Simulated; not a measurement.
A relaxation of the atoms of SiRu (P4mm, 2 atoms in the cell) with the program.

Method: LDA (PW92), default PAW files made with PBE (plane waves).

The change in words: one atom moved by 0.15 angstrom; relax: default → atoms; relax.f_tol: default → 0.2 eV/Å. Reference geometry:
```
SiRu
1.0
    2.90154     0.00000     0.00000
    0.00000     2.90154     0.00000
    0.00000     0.00000     2.90154
Si Ru
1 1
Direct
  0.50000   0.50000   0.50000
  0.00000   0.00000   0.00000
```

Reference input (self-consistent single point, DFT, LDA (PW92), plane waves, default PAW files made with PBE): basis.ecutwfc = 420 eV; kpoints.mp_grid.grid = 11 11 11; hamiltonian.xc = lda; hamiltonian.pseudopotentials = {kind: paw} (the program's default PAW files); scf.occupations.method = fermi_dirac; scf.occupations.width = 0.1 eV. This run's input differs from it in these lines:

```diff
@@ -6,3 +6,3 @@
   atoms:
-    - { symbol: Si, position: [0.500000, 0.500000, 0.500000] }
+    - { symbol: Si, position: [0.500000, 0.500000, 0.551697] }
     - { symbol: Ru, position: [0.000000, 0.000000, 0.000000] }
@@ -21,2 +21,4 @@
     width: 0.1
+relax:
+  f_tol: 0.2
 output:
```

Output (repeated stretches shortened):

```
   [... SCF lines of the steps left out ...]
relax step   1: F+E_penalty+E_count = -6368.29821272 eV  Δ(F+E_penalty+E_count) = +0.000e0 eV  max|allowed force component| = 7.270e-1 eV/Å  Δτ_max = 0.0000 Å  (6 SCF iters, dr2 threshold 1.00e-4 eV, accepted)
relax step   2: F+E_penalty+E_count = -6368.32333409 eV  Δ(F+E_penalty+E_count) = -2.512e-2 eV  max|allowed force component| = 5.099e-1 eV/Å  Δτ_max = 0.0204 Å  (6 SCF iters, accepted)
relax step   3: F+E_penalty+E_count = -6368.35047247 eV  Δ(F+E_penalty+E_count) = -2.714e-2 eV  max|allowed force component| = 9.209e-3 eV/Å  Δτ_max = 0.0536 Å  (6 SCF iters, accepted)
the relaxation is at rest under the 8 symmetry operations that the run kept from its start: a minimum is not shown …
Free energy (F): -6368.350472 eV
Internal energy: -6368.338021 eV  (E = F + TS)
E sigma→0 (E₀):  -6368.344247 eV
Entropy (-TS):   -0.012452 eV (-6.226 meV/atom)
Fermi energy:    19.877993 eV
--- Forces (eV/Å), atoms counted from 1 ---
  atom   1  Si     0.00000000     0.00000000    -0.00920628
  atom   2  Ru     0.00000000     0.00000000     0.00921111
--- Stress (GPa, compression-positive) ---
       -2.260933       0.000000       0.000000
        0.000000      -2.260933       0.000000
        0.000000       0.000000      -2.261171
  P = ⅓ Tr σ = -2.2610 GPa (-22.610 kbar)
   [... lines left out ...]
--- Relaxed structure (3 steps of the walk, 3 accepted, 0 SCFs on fresh bases) ---
  F+E_penalty+E_count = -6368.35047247 eV   max|allowed force component| = 9.209e-3 eV/Å
  atoms:
    - { symbol: Si, position: [0.49999999999999994, 0.49999999999999994, 0.5262083400672584] }
    - { symbol: Ru, position: [1.327523045106225e-34, 0.0, 0.025488659932741548] }
```

The run converged. 

Summary of the result:
| Item | Value |
|---|---|
| Free energy E − TS (on the zero of these files) | -6368.3505 eV |
| Fermi level (on the code's own zero) | 19.88 eV |
| Pressure | -2.26 GPa |
| Largest force (vector length) | 0.009 eV/Å |
| Relaxation steps | 3 |

The starting cell comes from a database of computed structures (which also holds hypothetical and non-ambient phases and stackings), without a prior relaxation at this level. Its lattice was rescaled by up to half a per cent. For this run, on top of that: one atom moved by 0.15 angstrom. Spin polarisation is off. The relaxation keeps the symmetry of its start, so its end need not be a minimum. The program's pressure includes its estimate of the finite-basis (Pulay) stress.

Keys are those of the program.
